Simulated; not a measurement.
BaBrF in the PbFCl type structure (space group P4/nmm, No. 129; a model cell)

```cif
data_Ba2Br2F2
_chemical_formula_sum 'Ba2 Br2 F2'
_space_group_name_H-M_alt 'P 1'
_space_group_IT_number 1
_cell_length_a 4.49288
_cell_length_b 4.49288
_cell_length_c 7.49507
_cell_angle_alpha 90.000
_cell_angle_beta 90.000
_cell_angle_gamma 90.000
loop_
_space_group_symop_operation_xyz
  'x, y, z'
loop_
_atom_site_label
_atom_site_type_symbol
_atom_site_fract_x
_atom_site_fract_y
_atom_site_fract_z
_atom_site_occupancy
Ba1 Ba 0.50000 0.00000 0.19289 1
Ba2 Ba 0.00000 0.50000 0.80711 1
Br1 Br 0.50000 0.00000 0.64638 1
Br2 Br 0.00000 0.50000 0.35362 1
F1 F 0.00000 0.00000 0.00000 1
F2 F 0.50000 0.50000 0.00000 1
```

Level of theory: PBE-D3(BJ), scalar-relativistic without spin-orbit coupling. Γ-centred 7×7×5 mesh, Fermi–Dirac width 0.05 eV.

```json
{
 "volume_per_atom": "25.22 Å³",
 "density": "5.19 g/cm³",
 "band_gap": "4.81 eV, direct at Γ",
 "electron_mass": "0.95 mₑ along c, 0.44 mₑ across",
 "total_energy": "-3182.769 eV/atom (σ→0; compares only within this code and set-up)"
}
```

Effective masses come from finite differences of ±0.01 Å⁻¹. Whether these cells are dynamically stable was not tested.
